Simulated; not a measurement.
A thermal frame of Pd (fcc), cell Pd32, with the crystal as the starting point, held near 7 GPa [in the run: it stayed crystalline; mean temperature 311 K (target 300 K); density 11.85 g/cm³], from MD with PBE at 300 K. Method: PBE (plane waves, PAW).

- plane-wave cutoff: 420 eV
- k-points: 2x2x2 mesh shifted by half a step
- Fermi-Dirac width: 0.086 eV
- spin: not polarised; no spin-orbit coupling

A check of the k-sampling: on the last frame of the same run a denser mesh moved the PBE forces by 0.027 eV/Å rms, the static pressure by -0.32 GPa and the free energy by -20 meV/atom.

```xyz
32
Lattice="7.8148 0.0000 0.0000 0.0000 7.8148 0.0000 0.0000 0.0000 7.8148" Properties=species:S:1:pos:R:3:forces:R:3 pbc="T T T"
Pd   -0.0020   -0.2026    0.1001  -0.252   0.351  -0.504
Pd    0.0106    1.7186    2.1325  -0.467   0.269  -1.099
Pd    1.9511   -0.2362    2.0642   0.569   0.530  -0.512
Pd    1.8457    1.7784    0.0901   0.601   0.031   0.335
Pd   -0.0031   -0.2575    3.9859  -0.021   0.690   0.185
Pd    0.0364    1.8068    5.8957  -0.235  -0.498   0.511
Pd    1.9265   -0.2315    5.9713   0.103   0.426  -0.436
Pd    1.8451    1.7024    3.8772   1.467   0.457   1.073
Pd    0.0592    3.8277    0.1271  -0.197  -0.875   0.121
Pd    0.0181    5.7901    2.0371  -0.448  -1.254   0.048
Pd    2.0631    3.8102    2.0937  -0.836  -0.517  -0.141
Pd    1.9372    5.7142    0.1013   0.144   0.129   0.072
Pd   -0.0098    3.6648    4.0034   0.333   0.691  -0.370
Pd   -0.0130    5.6375    5.8883   0.402   0.179   0.468
Pd    1.9605    3.7452    5.9811  -0.133  -0.068  -0.698
Pd    1.9926    5.6818    3.9370   0.104  -0.001   0.789
Pd    3.8849   -0.1300    0.0924   0.048  -0.011  -0.095
Pd    3.9525    1.8839    2.0379  -0.805  -0.641  -0.204
Pd    5.7890   -0.1779    1.9344   0.586   0.074   0.523
Pd    5.9176    1.8041    0.1258  -0.104  -0.062  -0.727
Pd    3.9482   -0.1406    3.8865  -0.301  -0.289   0.646
Pd    3.8537    1.7522    5.9332  -0.115   0.076   0.037
Pd    5.8623   -0.1496    5.8506  -0.042   0.051   0.947
Pd    5.8266    1.8003    4.0107   0.147  -0.339  -0.051
Pd    3.8085    3.7987    0.0562   0.853  -0.760   0.130
Pd    4.0169    5.6465    2.0396  -0.098   0.236  -0.089
Pd    5.8769    3.6325    2.0445   0.429   1.158  -0.040
Pd    5.9311    5.6161    0.0447  -0.540   0.422   0.116
Pd    3.9774    3.8113    4.0763  -0.440  -0.333  -0.211
Pd    3.8895    5.7284    6.0309   0.338   0.097  -0.726
Pd    5.8523    3.6771    5.9538   0.073   0.207   0.384
Pd    5.9803    5.7026    4.0236  -1.165  -0.427  -0.483
```

The free energy on this k-sampling (the code's own zero, frozen cores included) is -223130.1 eV and the static pressure (no kinetic part) comes out as 6.98 GPa. The rms force component comes out as 0.505 eV/Å and the largest force is 1.87 eV/Å on atom 8.
